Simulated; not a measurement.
```xyz
16
Lattice="0.0774 4.1943 4.1987 4.2761 0.0000 4.2761 4.1987 4.1943 0.0774" Properties=species:S:1:pos:R:3 pbc="T T T"
Al    -0.0089     0.0000     0.0089
Al     2.0908     2.1330     0.0301
Ta     2.2411     0.0000     2.0350
Al     4.2460     2.1330     2.1853
Al     0.0473     2.0613     2.1079
Al     2.1469     4.1943     2.1291
Al     2.1681     2.0614     4.2288
Ta     4.1730     4.1943     4.3791
N      2.1408     2.1572     2.1352
N      4.1694     4.1943     2.1088
N      4.2732     2.0371     4.2789
N      6.4433     4.1943     4.3827
N      2.0465     4.1943     4.1071
N      4.2732     6.3515     4.2789
N      4.4450     4.1944     6.5056
N      6.4169     6.2315     6.4113
```

Method: PBE (plane waves to 420 eV, PAW). Scalar-relativistic, without spin–orbit coupling; the runs are not spin-polarised. Its k-point mesh 5×5×5, Fermi–Dirac width 0.05 eV.

Task: Give the composition and order of this alloy cell, and its volume and bond lengths.

Result: A 16-atom cell of (Al,Ta)N started in the rock salt structure, site fractions Al 0.750, Ta 0.250, short-range order -0.11 in the first shell of the mixed sites (0 is random, a negative value favours unlike neighbours), space group Immm at the end, reached from a start without symmetry (P1). The Ta atoms, which lie in rows, have moved together in pairs.
| Property | Result |
|---|---|
| volume per atom | 9.24 Å³ |
| Al–N bonds | 2.072 Å on average, from 1.981 to 2.140 (36) |
| N–Ta bonds | 2.192 Å on average, from 2.144 to 2.270 (12) |
| coordination | six N around every Al and Ta, as in rock salt, with distorted octahedra |
